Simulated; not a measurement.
Reference: As (Pm-3m), PBEsol, rigid bands (plane waves, PAW, scalar-relativistic); axes and stresses refer to this cell.

```xyz
1
Lattice="2.6875 0.0000 0.0000 0.0000 2.6875 0.0000 0.0000 0.0000 2.6875" Properties=species:S:1:pos:R:3 pbc="T T T"
As     1.3438     1.3438     1.3438
```

The root-mean-square Fermi velocity comes out as 16.9 ×10⁵ m/s and the resistivity times mean free path comes out as 5.4 ×10⁻¹⁶ Ω·m². The density of states at the Fermi level per atom is 0.41 states/eV.

**Question.** Change: spin-orbit coupling switched on. What happens to root-mean-square Fermi velocity, resistivity times mean free path, density of states at the Fermi level per atom?

**Answer.** root-mean-square Fermi velocity moves little, to 16.8 ×10⁵ m/s; resistivity times mean free path moves little, to 5.5 ×10⁻¹⁶ Ω·m²; density of states at the Fermi level per atom moves little, to 0.41 states/eV.

Metals at this level; values at 300 K, both spins, means over directions. As a rough test of the mesh, the Fermi surface's area from every second k point differs by up to 5 %. The product of resistivity and mean free path takes one path for all states. Spin-orbit coupling is left out unless a row names it. 

As (Pm-3m) is not the form stable at room temperature and pressure; it is a metastable, high-pressure, high- or low-temperature or hypothetical form.
